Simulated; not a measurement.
A structure of InTe on InTe (facing Te atop Te, which symmetry holds and which is mostly a maximum against sliding; InTe a predicted or substrate-bound sheet, here free) off equilibrium:

```yaml
crystal:
  lattice:
    - [4.31236, 0.00000, 0.00000]
    - [-2.15618, 3.73461, 0.00000]
    - [0.00000, 0.00000, 32.46000]
  atoms:
    - { symbol: Te, position: [0.66667, 0.33333, 0.27726] }
    - { symbol: In, position: [0.33333, 0.66667, 0.31978] }
    - { symbol: In, position: [0.33333, 0.66667, 0.40665] }
    - { symbol: Te, position: [0.66667, 0.33333, 0.44917] }
    - { symbol: Te, position: [0.66667, 0.33333, 0.55083] }
    - { symbol: In, position: [0.33333, 0.66667, 0.59335] }
    - { symbol: In, position: [0.33333, 0.66667, 0.68022] }
    - { symbol: Te, position: [0.66667, 0.33333, 0.72274] }
```

Level of theory: PBE+D3(BJ) (plane waves to 420 eV, PAW). Spin–orbit coupling is left out. Its k-point mesh 9×9×1, Fermi–Dirac width 0.01 eV. A dipole correction is on.

**Question.** What forces act on the atoms (eV/Å, in the order given)?

**Answer.** 
```json
[
 {"atom": "Te1", "Fx": "0.000", "Fy": "0.000", "Fz": "-0.135"},
 {"atom": "In2", "Fx": "0.000", "Fy": "0.000", "Fz": "0.253"},
 {"atom": "In3", "Fx": "0.000", "Fy": "0.000", "Fz": "-0.442"},
 {"atom": "Te4", "Fx": "0.000", "Fy": "0.000", "Fz": "-0.534"},
 {"atom": "Te5", "Fx": "0.000", "Fy": "0.000", "Fz": "0.534"},
 {"atom": "In6", "Fx": "0.000", "Fy": "0.000", "Fz": "0.442"},
 {"atom": "In7", "Fx": "0.000", "Fy": "0.000", "Fz": "-0.254"},
 {"atom": "Te8", "Fx": "0.000", "Fy": "0.000", "Fz": "0.136"}
]
```
